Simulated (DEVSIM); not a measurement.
## abrupt In0.49Ga0.51P n-p junction

Structure: abrupt In0.49Ga0.51P n-p junction, at 350 K.

| layer (left to right) | material | thickness (μm) | Nd (cm⁻³) | Na (cm⁻³) | τn (s) | τp (s) |
|---|---|---|---|---|---|---|
| 1 | In0.49Ga0.51P | 3.10 | 8.6e15 | - | 3.3e-8 | 3.3e-8 |
| 2 | In0.49Ga0.51P | 33.0 | - | 1.3e17 | 3.3e-8 | 3.3e-8 |

Left contact: ohmic. Right contact: ohmic. Voltage is applied to the left contact. Recombination: SRH at mid-gap, radiative. Mobility is constant in doping.

Constants are typed, rounded textbook-type inputs, not results; the design itself was drawn at random and stands for no fabricated device. Values at 300 K; Nc and Nv go as T^1.5, mobilities as T to minus their exponent, the gap by Varshni's rule with the affinity fixed.

```tsv
parameter	In0.49Ga0.51P
gap (eV)	1.89
affinity (eV)	4
permittivity	11.8
Nc (cm⁻³)	9e17
Nv (cm⁻³)	1.3e19
μn (cm²/Vs)	1500
μp (cm²/Vs)	80
T exponent of μn	1.66
T exponent of μp	2
B (cm³/s)	1e-10
Varshni α (eV/K)	0.0005
Varshni β (K)	250
```

DEVSIM, 1D drift-diffusion, Boltzmann statistics, complete ionisation; no tunnelling, impact ionisation, image-force lowering or self-heating.

- Potential step across the device at zero bias: 1.577 V
- Largest field in the device at zero bias: 61000 V/cm
- Dark forward voltage at 1 A/cm²: 1.415 V
- Dark forward voltage at 100 A/cm²: 1.761 V

Dark forward current:

(V (V), J (A/cm²)): (-0.05, -1.2e-12); (-0.15, -9.5e-12); (-0.30, -1.3e-10); (-0.40, -7.1e-10); (-0.55, -9.2e-9); (-0.65, -5.1e-8); (-0.80, -6.9e-7); (-0.90, -4.0e-6); (-1.00, -2.4e-5); (-1.15, -0.00053); (-1.25, -0.0071); (-1.40, -0.66); (-1.50, -7.9); (-1.60, -31); (-1.75, -94); (-1.85, -150); (-2.00, -280); (-2.10, -380); (-2.25, -560); (-2.35, -700)

Dark reverse current:

```json
[
 {"V (V)": "0.40", "J (A/cm²)": "3.3e-12"},
 {"V (V)": "1.00", "J (A/cm²)": "6.8e-12"},
 {"V (V)": "2.00", "J (A/cm²)": "1.2e-11"},
 {"V (V)": "3.00", "J (A/cm²)": "1.5e-11"},
 {"V (V)": "4.00", "J (A/cm²)": "1.9e-11"},
 {"V (V)": "6.00", "J (A/cm²)": "2.5e-11"},
 {"V (V)": "8.00", "J (A/cm²)": "3.0e-11"},
 {"V (V)": "10.00", "J (A/cm²)": "3.4e-11"},
 {"V (V)": "13.00", "J (A/cm²)": "4.0e-11"},
 {"V (V)": "16.00", "J (A/cm²)": "4.6e-11"},
 {"V (V)": "20.00", "J (A/cm²)": "5.2e-11"}
]
```
